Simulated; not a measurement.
A 95-atom cell of Ti on the Zr site + O vacancy in polar orthorhombic ZrO2, charge +1, off equilibrium (a step of a relaxation). Computed with PBE, PAW (plane waves to 420 eV). 2×2×2 shifted k-points, spin-polarised from a moment of 1 μB. The relaxation began from the geometry relaxed at the charge before, with small random moves.

```
95
Lattice="10.648 0.000 0.000 0.000 10.196 0.000 0.000 0.000 10.256" Properties=species:S:1:pos:R:3 pbc="T T T"
Ti     0.424     1.569     1.502
Zr     2.521     1.334     3.940
Zr     2.853     3.766     1.306
Zr     5.159     3.741     3.926
O      0.723     0.378     3.093
O      1.245     2.809     0.129
O      1.499     2.701     2.646
O      1.681     0.309     0.573
O      3.391     4.789     3.119
O      3.890     2.359     0.059
O      4.180     2.377     2.628
O      4.596     4.757     0.560
Zr     0.142     1.324     6.465
Zr     2.445     1.356     9.069
Zr     2.814     3.740     6.477
Zr     5.168     3.710     9.007
O      0.726     0.296     8.237
O      1.189     2.710     5.231
O      1.465     2.700     7.793
O      1.917     0.303     5.682
O      3.399     4.776     8.277
O      3.854     2.381     5.196
O      4.103     2.363     7.751
O      4.590     4.758     5.730
Zr     0.149     6.475     1.342
Zr     2.483     6.463     3.874
Zr     2.807     8.885     1.325
Zr     5.148     8.826     3.918
O      0.716     5.431     3.129
O      1.168     7.840     0.065
O      1.431     7.861     2.605
O      1.956     5.480     0.613
O      3.385     9.879     3.117
O      3.821     7.495     0.071
O      4.082     7.492     2.611
O      4.537     9.909     0.577
Zr     0.179     6.436     6.428
Zr     2.492     6.442     9.041
Zr     2.823     8.841     6.463
Zr     5.141     8.844     9.036
O      0.739     5.405     8.245
O      1.202     7.826     5.168
O      1.450     7.808     7.729
O      1.919     5.407     5.675
O      3.360     9.875     8.299
O      3.855     7.468     5.188
O      4.119     7.477     7.760
O      4.567     9.878     5.691
Zr     5.502     1.370     1.336
Zr     7.850     1.324     3.895
Zr     8.208     3.689     1.330
Zr    10.493     3.752     3.933
O      6.076     0.266     3.087
O      6.552     2.710     0.059
O      6.847     2.664     2.628
O      7.316     0.285     0.523
O      8.711     4.732     3.156
O      9.219     2.361     0.027
O      9.571     2.394     2.564
O      9.889     4.864     0.509
Zr     5.482     1.348     6.473
Zr     7.855     1.316     9.029
Zr     8.137     3.712     6.468
Zr    10.468     3.739     9.028
O      6.043     0.304     8.254
O      6.521     2.694     5.172
O      6.770     2.713     7.749
O      7.232     0.294     5.668
O      8.716     4.763     8.284
O      9.179     2.369     5.173
O      9.438     2.386     7.734
O      9.899     4.775     5.699
Zr     5.452     6.415     1.359
Zr     7.826     6.396     3.925
Zr     7.998     8.792     1.446
Zr    10.503     8.864     3.858
O      6.037     5.392     3.154
O      6.453     7.814     0.118
O      6.725     7.767     2.686
O      7.292     5.448     0.619
O      8.733     9.858     3.068
O      9.164     7.754     0.058
O      9.405     7.445     2.614
Zr     5.481     6.440     6.487
Zr     7.809     6.431     9.077
Zr     8.127     8.820     6.449
Zr    10.532     8.761     8.918
O      6.064     5.419     8.294
O      6.507     7.804     5.222
O      6.793     7.810     7.785
O      7.245     5.397     5.710
O      8.764     9.839     8.260
O      9.187     7.477     5.162
O      9.450     7.436     7.742
O      9.906     9.864     5.670
```

**Question.** Which atoms (counted from 1) feel the largest forces, and how much energy is released by the end of this relaxation?

**Answer.** 
```csv
atom,Fx,Fy,Fz,size (eV/Å)
Ti1,-0.76,-0.08,-0.51,0.92
O7,0.47,0.38,0.32,0.69
O5,0.09,-0.36,0.49,0.62
```
Relaxation lowers the energy by 0.24 eV.
